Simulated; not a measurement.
Here is the system:

```xyz
2
Lattice="0.0152 2.2671 2.2292 2.2671 0.0152 2.2292 2.2824 2.2824 0.0000" Properties=species:S:1:pos:R:3 pbc="T T T"
Ga     0.0000     0.0000     0.0045
N      1.1412     1.1412     1.1101
```

Computed with PBE with spin-orbit coupling, rigid bands (plane waves, PAW). Condition of this run: uniaxial stress along [110] of -4 GPa (compression positive) (the target of the relaxation). Geometry: cell and atoms relaxed with PBEsol, then loaded as said.

What conductivity effective mass do dilute holes have at 300 K?

0.88 (x), 0.88 (y), 0.90 (z) mₑ, from the diagonal elements of σ along the cubic axes. These aren't the principal values: σ also has a large negative xy element, so holes are clearly heavier along [110], the stress axis, than along [1-10].

Predict the electron conductivity mass (n e² τ/σ) at 300 K, by direction if it differs.

0.168 (x), 0.168 (y), 0.164 (z) mₑ.

And the band gap?

1.66 eV at this level; semilocal functionals usually fall short of the measured gap.

Rigid bands, one relaxation time for all states, no polarons. Geometry: cell and atoms relaxed with PBEsol.

This is zinc-blende GaN, whose symmetry the stress lowers to Imm2. Zinc blende is a metastable form; the one stable at room temperature and pressure is wurtzite (space group No. 186).
